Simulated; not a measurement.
Defect: Si-vacancy pair (Si on one host Ru site, one Ru site vacant) in hcp Ru, neutral cell. The step: Si and the vacancy change places (Si-vacancy distance between ideal sites 2.72 Å throughout); the atom moves 2.83 Å along (-1.04, 0.00, 0.00) of the unit cell; the moving atom starts with neighbours 2 Ru at 2.62, 5 Ru at 2.67, Ru at 2.70, Ru at 2.73, Ru at 2.75, Ru at 2.81 Å and ends with 2 Ru at 2.62, 5 Ru at 2.67, Ru at 2.70, Ru at 2.73, Ru at 2.75, Ru at 2.81 Å. DFT values are from the program (plane-wave PAW, 420 eV unless said) in a cell of 36 host sites, spin-restricted, static, with no finite-size correction. Forms of the defect that were not tried may lie lower. The start lies 0.11 eV above the lowest site run (PBE). For the PBE band: the saddle point's order was not checked, and it lies on a symmetry element of the cell, where a band can be held.

```json
[
 {"Level": "CHGNet universal potential (has no charge state), its own band", "Forward barrier (eV)": "0.57", "Cost of the band or of the saddle's single point": "-"},
 {"Level": "PBE, a 2×2×2 k-point mesh shifted by half a step along c, band relaxed", "Forward barrier (eV)": "0.43", "Cost of the band or of the saddle's single point": "very roughly 18 core-minutes"},
 {"Level": "PBE, a 4×4×4 k-point mesh shifted by half a step along c, same geometries", "Forward barrier (eV)": "0.47", "Cost of the band or of the saddle's single point": "very roughly 5 core-minutes"},
 {"Level": "r2SCAN at 500 eV, a 2×2×2 k-point mesh shifted by half a step along c, same geometries", "Forward barrier (eV)": "___", "Cost of the band or of the saddle's single point": "around 2.2 core-minutes (rough)"}
]
```

Some entries are withheld; supply them.


- r2SCAN at 500 eV, a 2×2×2 k-point mesh shifted by half a step along c, same geometries, Forward barrier (eV): 0.40

The program is a first-principles code.
